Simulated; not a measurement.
Phonon-limited resistivity of V2AlC (P6_3/mmc) against temperature in μΩ·cm, PBEsol, DFPT electron-phonon coupling, linearised Boltzmann equation, harmonic crystal at a fixed cell. x, y and z are the axes of this cell:
```
AlV2C
1.0
    2.87823     0.00000     0.00000
   -1.43912     2.49262     0.00000
    0.00000     0.00000    13.02248
Al V C
2 4 2
Cartesian
  0.00000   1.66175   3.25562
  1.43912   0.83087   9.76686
  0.00000   1.66175   7.62116
  1.43912   0.83087   5.40132
  1.43912   0.83087   1.10992
  0.00000   1.66175  11.91256
  0.00000   0.00000   0.00000
  0.00000   0.00000   6.51124
```

```json
[
 {"T": "50 K", "ρ (x, y)": "0.054", "ρ (z)": "0.31"},
 {"T": "77 K", "ρ (x, y)": "0.44", "ρ (z)": "1.96"},
 {"T": "100 K", "ρ (x, y)": "1.17", "ρ (z)": "4.9"},
 {"T": "150 K", "ρ (x, y)": "3.6", "ρ (z)": "14.4"},
 {"T": "200 K", "ρ (x, y)": "6.4", "ρ (z)": "26"},
 {"T": "250 K", "ρ (x, y)": "9.4", "ρ (z)": "[?]"},
 {"T": "273 K", "ρ (x, y)": "[?]", "ρ (z)": "43"},
 {"T": "300 K", "ρ (x, y)": "12.3", "ρ (z)": "49"},
 {"T": "350 K", "ρ (x, y)": "15.2", "ρ (z)": "[?]"},
 {"T": "400 K", "ρ (x, y)": "18.0", "ρ (z)": "72"},
 {"T": "500 K", "ρ (x, y)": "23", "ρ (z)": "94"}
]
```

Problem. Complete the blanks.

Solution. 
- 250 K, ρ (z): 37
- 273 K, ρ (x, y): 10.7
- 350 K, ρ (z): 61

A metal at this level (no band gap). Only scattering by harmonic phonons is included (no impurities, grain boundaries, electron-electron scattering or thermal expansion). Spin-orbit coupling is left out. Values near or above 100 μΩ·cm, or paths under about 2 nm, lie near resistivity saturation, where the Boltzmann equation overshoots. Halving the electron mesh (32x32x8) moves the resistivity by up to 8 %. Smearing 0.20 eV; phonons on a 6x6x1 q mesh, which this run doesn't test and which matters most at low temperature.

V2AlC (P6_3/mmc) is a known layered carbide (a MAX phase); the cell here is relaxed with PBEsol. Treated as nonmagnetic (a ferromagnetic start lost its moment, other orders weren't tried): V2AlC (P6_3/mmc).
